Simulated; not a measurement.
How far to go with the k-point mesh at a smearing width of 0.05 eV: Sn (R-3m, 2 atoms in the cell)

```
Sn
1.0
    0.00000     3.25423     3.25423
    3.25423     0.00000     3.25423
    3.25423     3.25423     0.00000
Sn
2
Direct
  0.00443   0.00443   0.00443
  0.25000   0.25000   0.25000
```

Method of the run: PBE (plane waves, PAW).

Base settings: basis.ecutwfc = 420 eV; kpoints.mp_grid.grid = 7 7 7; hamiltonian.xc = pbe; hamiltonian.pseudopotentials = {kind: paw} (the program's default PAW files); scf.occupations.method = fermi_dirac; scf.occupations.width = 0.02 eV.

In this ladder: scf.occupations.width = 0.05 eV.

The second cell is the first with its lattice scaled by 0.98.

Only quantities that move along the ladder and can be compared are tabulated.

The count of work is k-points × plane waves × bands × iterations; it is no time. 

The starting cell has typed, rounded lattice constants, without a prior relaxation at this level. Its lattice was rescaled by up to half a per cent. One atom was moved a little off its site on purpose. The program's pressure includes its estimate of the finite-basis (Pulay) stress.

| kpoints.mp_grid.grid | free energy less the last step's (meV/atom) | energy of the compressed cell less the first (meV/atom) | pressure (GPa) | largest difference of a force vector from the last step's (eV/Å) | count of work / last |
|---|---|---|---|---|---|
| 3 3 3 | 284.29 | 81.07 | 4.72 | 0.216 | 0.0067 |
| 4 4 4 | 94.65 | 64.66 | 3.46 | 0.061 | 0.015 |
| 5 5 5 | 38.05 | 59.18 | 3.04 | 0.027 | 0.018 |
| 6 6 6 | 17.04 | 57.38 | 2.91 | 0.012 | 0.036 |
| 7 7 7 | 8.33 | 56.80 | 2.88 | 0.012 | 0.049 |
| 8 8 8 | 4.27 | 56.66 | 2.87 | 0.014 | 0.073 |
| 10 10 10 | 1.11 | 56.65 | 2.87 | 0.015 | 0.13 |
| 14 14 14 | -0.03 | 56.55 | 2.86 | 0.007 | 0.32 |
| 17 17 17 | -0.06 | 56.47 | 2.85 | 0.002 | 0.55 |
| 21 21 21 | 0.00 | 56.41 | 2.85 | 0.000 | 1.0 |

Coarsest kpoints.mp_grid.grid that holds the free energy within 0.5 meV/atom of the last step, with all finer ones: 14 14 14, at 0.32 of the last step's count of work; the step before is off by 1.1 meV/atom.

Coarsest kpoints.mp_grid.grid that holds the energy of the compressed cell less the first within 2 meV/atom of the last step, with all finer ones: 6 6 6, at 0.036 of the last step's count of work; the step before is off by 2.8 meV/atom.

Coarsest kpoints.mp_grid.grid that holds the pressure within 0.1 GPa of the last step, with all finer ones: 6 6 6, at 0.036 of the last step's count of work; the step before is off by 0.20 GPa.

The energy difference between the two cells stays within 1 meV/atom of the last step's from 6 6 6 on, the total only from 14 14 14 on: much of the error is common to both cells and cancels.

Keys are those of the program.
